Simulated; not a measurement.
## (Pb,Sn)Se: Pb3Sn5Se8

A 32-atom cell of (Pb,Sn)Se started in the rock salt structure, site fractions Pb 0.375, Sn 0.625, short-range order -0.07 among the nearest mixed sites (0 is random, a negative value favours unlike neighbours), space group Cm at the end.

The mixing enthalpy is taken against the end members in the rock salt type (which need not be the stable form of SnSe), relaxed in the same cell and mesh, with SnSe held in the symmetric form, which may not be a minimum.

Computed with PBE (plane waves to 420 eV, PAW). No spin–orbit coupling; with elements this heavy it can move edges by tenths of an eV. Its k-point mesh 3×3×3, Fermi–Dirac width 0.01 eV.

- volume per atom: 28.73 Å³
- Se–Sn bonds: 3.048 Å on average, from 3.016 to 3.071 (60)
- Pb–Se bonds: 3.088 Å on average, from 3.057 to 3.107 (36)
- mixing enthalpy per site of the mixed sublattice: 7 meV
- departure of the mean lattice parameter from Vegard's line: under 0.15 %, inside the noise of the relaxations
- PBE gap over the mesh and listed points off it: closed or nearly so

```yaml
crystal:
  lattice:
    - [-6.12396, 6.12518, 6.12385]
    - [6.12647, -6.12528, 6.12647]
    - [6.12385, 6.12518, -6.12396]
  atoms:
    - { symbol: Sn, position: [0.00009, 0.24940, 0.75077] }
    - { symbol: Pb, position: [0.00041, 0.50044, 0.49998] }
    - { symbol: Sn, position: [0.00006, 0.75001, 0.25013] }
    - { symbol: Sn, position: [0.24923, 0.99920, 0.74987] }
    - { symbol: Sn, position: [0.99937, 0.00003, 0.99937] }
    - { symbol: Pb, position: [0.24902, 0.24952, 0.49952] }
    - { symbol: Sn, position: [0.24931, 0.50000, 0.24931] }
    - { symbol: Sn, position: [0.50062, 0.75129, 0.75070] }
    - { symbol: Sn, position: [0.25013, 0.75001, 0.00006] }
    - { symbol: Pb, position: [0.49990, 0.99910, 0.49990] }
    - { symbol: Pb, position: [0.49952, 0.24952, 0.24902] }
    - { symbol: Pb, position: [0.75099, 0.50099, 0.75099] }
    - { symbol: Pb, position: [0.49998, 0.50044, 0.00041] }
    - { symbol: Sn, position: [0.75070, 0.75129, 0.50062] }
    - { symbol: Sn, position: [0.74987, 0.99920, 0.24923] }
    - { symbol: Sn, position: [0.75077, 0.24940, 0.00009] }
    - { symbol: Se, position: [0.49998, 0.75009, 0.24985] }
    - { symbol: Se, position: [0.50004, 0.99690, 0.99709] }
    - { symbol: Se, position: [0.49999, 0.24683, 0.75310] }
    - { symbol: Se, position: [0.75321, 0.50316, 0.25008] }
    - { symbol: Se, position: [0.50004, 0.50620, 0.50004] }
    - { symbol: Se, position: [0.75294, 0.75611, 0.00296] }
    - { symbol: Se, position: [0.75311, 0.00010, 0.75311] }
    - { symbol: Se, position: [0.99699, 0.24698, 0.24383] }
    - { symbol: Se, position: [0.75310, 0.24683, 0.49999] }
    - { symbol: Se, position: [0.00297, 0.49983, 0.00297] }
    - { symbol: Se, position: [0.00296, 0.75611, 0.75294] }
    - { symbol: Se, position: [0.24387, 0.99389, 0.24387] }
    - { symbol: Se, position: [0.99709, 0.99690, 0.50004] }
    - { symbol: Se, position: [0.24383, 0.24698, 0.99699] }
    - { symbol: Se, position: [0.25008, 0.50316, 0.75321] }
    - { symbol: Se, position: [0.24985, 0.75009, 0.49998] }
```
